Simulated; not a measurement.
The reference is an 8-atom supercell of FeSi (space group P2_13, No. 198; a = 4.403 Å; non-magnetic) at its relaxed geometry.

Calculations: Kohn–Sham DFT with the PBEsol functional, run with PAW and 420 eV plane waves, no spin-orbit coupling, earlier PAW set.

Before the change:

| Property | Result |
|---|---|
| Distance from the defect site to its nearest host atom (a single Fe) | 2.26 Å |
| Pressure | -0.1 GPa |

It is then changed as follows: one Si atom is replaced by Zn, atoms relaxed at fixed cell, starting from a slightly rattled geometry.

Q: Predict the new distance from the defect site to this nearest Fe atom, pressure and largest displacement of a host atom from its site in the perfect cell.

A: The distance from the defect site to its nearest Fe atom grows by 0.03 Å, from 2.26 Å to 2.29 Å; the pressure increases by 7.35 GPa (-0.1 GPa → 7.3 GPa); the largest displacement of a host atom from its site in the perfect cell is 0.14 Å.

Other magnetic orders, which the real material may have, were not ruled out. In so small a cell the defect repeats every few ångströms: this is an ordered compound, not a dilute defect. Seeded moments were not kept for the base. Spin-polarised in the final run: Zn on a Si site; the other runs are not. The defect cell is spin-polarised and ends with 2.0 μB.
